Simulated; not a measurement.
**Bi2Te3, stacking variants**

Consider Bi2Te3 in the Bi2Te3 type structure (space group R-3m, No. 166).

```yaml
crystal:
  lattice:
    - [2.19356, 1.26645, 10.09527]
    - [-2.19356, 1.26645, 10.09527]
    - [0.00000, -2.53291, 10.09527]
  atoms:
    - { symbol: Bi, position: [0.40015, 0.40015, 0.40015] }
    - { symbol: Bi, position: [0.59985, 0.59985, 0.59985] }
    - { symbol: Te, position: [0.00000, 0.00000, 0.00000] }
    - { symbol: Te, position: [0.20935, 0.20935, 0.20935] }
    - { symbol: Te, position: [0.79065, 0.79065, 0.79065] }
```

Each stacking is fully relaxed; shifts [u, v] are in units of the layer's in-plane vectors (at 120° in hexagonal layers), while a₁, a₂ are such vectors taken at 60°.

Levels (PAW): PBE-D3(BJ) (420 eV, no spin-orbit coupling); r2SCAN+rVV10 (500 eV, no spin-orbit coupling).

The base cell above is that of PBE-D3(BJ); each level relaxes its own structures. All five stackings below are hypothetical and lie above the base structure in energy at both levels. The R-3m variant shares only the space group with the base: its facing Te atoms sit directly above one another across the van der Waals gap.

```tsv
case	band gap, PBE-D3(BJ)	band gap, r2SCAN+rVV10
one layer a cell, next layer shifted by [0, 0], start P-3m1	0.49 eV	0.87 eV
one layer a cell, next layer shifted by (a₁+a₂)/3, start R-3m	0.68 eV	1.01 eV
two layers a cell, second shifted by (a₁+a₂)/3, start P-3m1	0.51 eV	[?]
two layers a cell, second turned by 180° and shifted by [0, 0], start P6_3/mmc	0.67 eV	1.00 eV
two layers a cell, second turned by 180° and shifted by (a₁+a₂)/3, start P6_3mc	0.40 eV	[?]
```

Task: Some entries are withheld; estimate them.

Result: 
- two layers a cell, second shifted by (a₁+a₂)/3, start P-3m1, band gap, r2SCAN+rVV10: 0.84 eV
- two layers a cell, second turned by 180° and shifted by (a₁+a₂)/3, start P6_3mc, band gap, r2SCAN+rVV10: 0.78 eV

PBE-D3(BJ) lies below r2SCAN+rVV10 in every row, by 0.32 eV to 0.38 eV. Near ties aside, they put the cases in the same order.

With Bi and Te present, leaving out spin-orbit coupling can change the band edges. Whether these cells are dynamically stable was not tested.
